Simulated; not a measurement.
We consider LaI3 (Cmcm, No. 63; cell taken from a computed entry), described by dielectric-dependent PBEsol hybrid (PAW).

Numerical settings: plane-wave cutoff 460 eV, 6×6×2 k mesh (along the axes of the cell as run), Fermi–Dirac smearing 0.01 eV, scalar-relativistic PAW data made under PBE.

Cell (relaxed with PBEsol):

```cif
data_I12La4
_chemical_formula_sum 'La4 I12'
_space_group_name_H-M_alt 'Cmcm'
_space_group_IT_number 63
_space_group_name_Hall '-C 2c 2'
_cell_length_a 4.37695
_cell_length_b 14.18321
_cell_length_c 9.90705
_cell_angle_alpha 90.000
_cell_angle_beta 90.000
_cell_angle_gamma 90.000
loop_
_atom_site_label
_atom_site_type_symbol
_atom_site_symmetry_multiplicity
_atom_site_Wyckoff_symbol
_atom_site_fract_x
_atom_site_fract_y
_atom_site_fract_z
_atom_site_occupancy
La1 La 4 c 0.00000 0.25810 0.25000 1
I1 I 8 f 0.00000 0.64672 0.06435 1
I2 I 4 c 0.00000 0.08130 0.75000 1
```
(The calculation used a cell of 8 atoms; values per cell refer to that cell.)

Task: Estimate the band gap, smallest direct gap on the k points sampled and direct gap at Γ that the calculation returns.

Result: 
- band gap = 2.86 eV (on the SCF k mesh)
- smallest direct gap on the k points sampled = 3.06 eV
- direct gap at Γ = 3.24 eV

Spin–orbit coupling is not included; with these elements it can move the gap by several tenths of an eV or more.
